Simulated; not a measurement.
Base system: TiO2 in the rutile structure (space group P4_2/mnm, No. 136; a = 4.548 Å, c = 2.917 Å). Axes: x, y, z lie along a, b, c of the conventional cell.

The values are results of an electronic-structure code, LDA, PAW, cutoff 420 eV, spin-orbit coupling left out, not measurements.

Strains are applied to the cell and any free atomic positions relax; under biaxial strain the out-of-plane vector relaxes too.

One change was made to it. Results:

```json
[
 {"quantity": "electron mass", "base": "0.52 mₑ along c, 1.1 mₑ across (at Γ)", "after": "0.51 mₑ out of plane, 1.1 mₑ in plane (at Γ)"},
 {"quantity": "width of the top valence band", "base": "1.70 eV", "after": "1.61 eV"},
 {"quantity": "pressure (mean of the normal stresses, compression positive)", "base": "0.0 kbar", "after": "-45.0 kbar"}
]
```

Question: Which of these changes matches the shifts?
A) biaxial strain +1.20 %, plane normal [001], relaxed out of plane
B) biaxial strain +1.80 %, plane normal [001], relaxed out of plane
C) biaxial strain +3.00 %, plane normal [001], relaxed out of plane

Answer: B, biaxial strain +1.80 %, plane normal [001], relaxed out of plane. For comparison, the pressure in the other runs: biaxial strain +1.20 %, plane normal [001], relaxed out of plane gives -30.7 kbar; biaxial strain +3.00 %, plane normal [001], relaxed out of plane gives -71.3 kbar.

The levels and masses belong to the bands next to the band gap. Effective masses come from finite differences of ±0.01 Å⁻¹. Stability against distortions was not tested. All final runs are without spin polarisation.
